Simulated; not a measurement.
## Band gap (eV)

Cell A: AlP (zinc blende, F-43m), 2 atoms in the cell, k-point mesh 10×10×10 on the run's own vectors. Conventional cell: a = b = c = 5.507 Å, α = β = γ = 90.00°.

Cell B: ZnS (zinc blende, F-43m), 2 atoms in the cell, k-point mesh 12×12×12 on the run's own vectors. Conventional cell: a = b = c = 5.443 Å, α = β = γ = 90.00°.

Plane-wave PAW calculations with the program, its PAW set soft_1, cutoff 420 eV, 500 eV for r2SCAN. The structures are at rest with PBE; other levels are single points on them. Neutral cells; Fermi-Dirac smearing of at most 0.05 eV in the solids, energies taken to zero width. The lattices are those relaxed with PBE, so at other levels the solids can be strained, which adds to the spread. A dispersion term ran beside these levels; it doesn't touch the electrons. Gaps are highest filled to lowest empty Kohn-Sham level on the run's k-point mesh, states of defects and surfaces included; edges off the mesh make the true gap smaller, and under 0.08 eV counts as none.

```csv
cell,PBE,r2SCAN
A,1.63 (indirect),1.95 (indirect)
B,2.01 (direct),?
```

Problem. Some entries are withheld; supply them.

Solution. 
- B, r2SCAN: 2.56 (direct)
